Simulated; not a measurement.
**Hf: response to strain**

Start from Hf in the hcp (Mg type) structure (space group P6_3/mmc, No. 194; a = 3.1174 Å, c = 4.9501 Å; relaxed with 0.1 eV smearing). Axes: x lies along a and z along c of the hexagonal cell.

Strains are applied to the cell and any free atomic positions relax.

All numbers come from an electronic-structure code, LDA, PAW, cutoff 420 eV, no SOC.

Notes on the quantities. energy relative to the base: free energy F.

```tsv
change	energy relative to the base	volume per atom
base	0 meV/atom	20.83 Å³
tensor shear ε_xz = +0.57 %	+0.4 meV/atom	20.83 Å³
tensor shear ε_xz = +0.29 %	+0.1 meV/atom	20.83 Å³
tensor shear ε_xz = +0.86 %	…	20.83 Å³
tensor shear ε_xz = +2.00 %	+4.5 meV/atom	20.82 Å³
tensor shear ε_xz = +1.43 %	…	20.83 Å³
tensor shear ε_xz = +1.14 %	…	20.83 Å³
tensor shear ε_xz = +1.71 %	…	20.82 Å³
```

Some entries are withheld; estimate them.


- tensor shear ε_xz = +0.86 %, energy relative to the base: +0.8 meV/atom
- tensor shear ε_xz = +1.43 %, energy relative to the base: +2.3 meV/atom
- tensor shear ε_xz = +1.14 %, energy relative to the base: +1.5 meV/atom
- tensor shear ε_xz = +1.71 %, energy relative to the base: +3.3 meV/atom

Whether these cells are dynamically stable was not tested. All final runs are without spin polarisation.
